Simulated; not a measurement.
A run: KNbO3; plane-wave PAW DFT at the PBEsol level (420 eV), no SOC.

Input:

Input:
```yaml
crystal:
  lattice:
    - [3.986492631, 0, 0]
    - [0, 3.986492631, 0]
    - [0, 0, 3.986492631]
  atoms:
    - { symbol: K, position: [0, 0, 0] }
    - { symbol: Nb, position: [0.5, 0.5, 0.5] }
    - { symbol: O, position: [0, 0.5, 0.5] }
    - { symbol: O, position: [0.5, 0.5, 0] }
    - { symbol: O, position: [0.5, 0, 0.5] }
basis: { ecutwfc: 420, ecutrho_ratio: 4, xc_grid: 2, fft_grid_basis: typed }
kpoints: { mp_grid: { grid: [8, 8, 8] } }
hamiltonian:
  xc: pbesol
  dispersion: none
  pseudopotentials: { kind: paw }
scf: { occupations: { method: fermi_dirac, width: 0.05 }, convergence: { dr2_threshold: 0.0000000005 } }
output: { forces: true, stress: true }
```

Output (explanatory and most iteration lines left out):

```
Pseudopotential: K, paw, valence charge 9
Pseudopotential: Nb, paw, valence charge 13
Pseudopotential: O, paw, valence charge 6
Crystal: 5 atoms, lattice volume = 63.354 Å³
Basis set: ecut = 420 eV, 1237 PW (Γ), exchange–correlation on 54×54×54 points (8 copies of the dense FFT grid, shifted against one another)
Bands: 25, of which v1, the nominal top of the filled ones, is band 20 counted from 1 (19 counted from 0)
Symmetry: 48 space group operations
Space group: Pm-3m (ITA 221), of the structure as read, at distance tolerance 4.0e-5 Å
k-points: 35 of 512
Functional: x = pbesol(κ = 0.804, μ = 0.12345679012345678), c = pbesol(β = 0.046)
SCF iter   1: F=—  HF=-7699.333105 eV  |F-HF|=—  |Δ(HF+E_count)|=         —  Δρ=1.66e-2  dr2=1.48e-1  ethr=1.77e-3  ⟨swp⟩=5.8  Hψ=4232  notcnv=0
SCF iter   2: F=—  HF=-7699.304264 eV  |F-HF|=—  |Δ(HF+E_count)|=   2.88e-2  Δρ=5.58e-3  dr2=1.93e-2  ethr=3.69e-4  ⟨swp⟩=2.0  Hψ=1673  notcnv=0  defer=26
SCF 1 converged in 8 iterations: F = -7699.300768 eV  dr2 = 3.86e-10
SCF converged after 8 iterations
Free energy (F): -7699.300768 eV
Internal energy: -7699.300768 eV  (E = F + TS)
E sigma→0 (E₀):  -7699.300768 eV
Entropy (-TS):   -0.000000 eV (-0.000 meV/atom)
Fermi energy:    9.213491 eV
--- Forces (eV/Å), atoms counted from 1 ---
  atom   1  K     -0.00000000     0.00000000     0.00000000
  atom   2  Nb     0.00000000     0.00000000    -0.00000000
  atom   3  O      0.00000000     0.00000000     0.00000000
  atom   4  O      0.00000000    -0.00000000     0.00000000
  atom   5  O      0.00000000    -0.00000000     0.00000000
--- Stress (GPa, compression-positive) ---
       -0.004056       0.000000       0.000000
        0.000000      -0.004056       0.000000
        0.000000       0.000000      -0.004056
  P = ⅓ Tr σ = -0.0041 GPa (-0.041 kbar)
```

Whether these cells are dynamically stable was not tested. The cell is KNbO3 in the cubic perovskite structure (space group Pm-3m, No. 221). Many cubic perovskites are stable only at high temperature; tilts and polar distortions were not tested. This is not the structure that KNbO3 has at room temperature and ambient pressure.
